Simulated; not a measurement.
A computed series for RbBr: response to strain

Base system: RbBr in the rock salt structure (space group Fm-3m, No. 225; a = 6.843 Å). Axes: x, y, z lie along the cube axes.

Strains are applied to the cell and any free atomic positions relax; under biaxial strain the out-of-plane vector relaxes too.

The values are results of plane-wave PAW DFT at the PBEsol level (unnamed code 420 eV), scalar-relativistic without spin-orbit coupling, not measurements.

```tsv
biaxial strain, plane normal [111], relaxed out of plane (%)	out-of-plane strain (%)
-2.5	2.87
-2.08	2.40
-1.67	1.95
-1.25	1.47
-0.83	?
-0.42	0.53
0	0.00
```

Problem. Fit ε⊥ = −νε + γε² (strains in %) to the rows shown and predict the withheld row.

Solution. Least squares on the printed values gives ν = 1.22 (the biaxial Poisson response) and γ = -0.029 (largest residual 0.02 %); this predicts 0.99 %, and the run gives 1.00 %, in agreement.

No phonon test of stability was made.
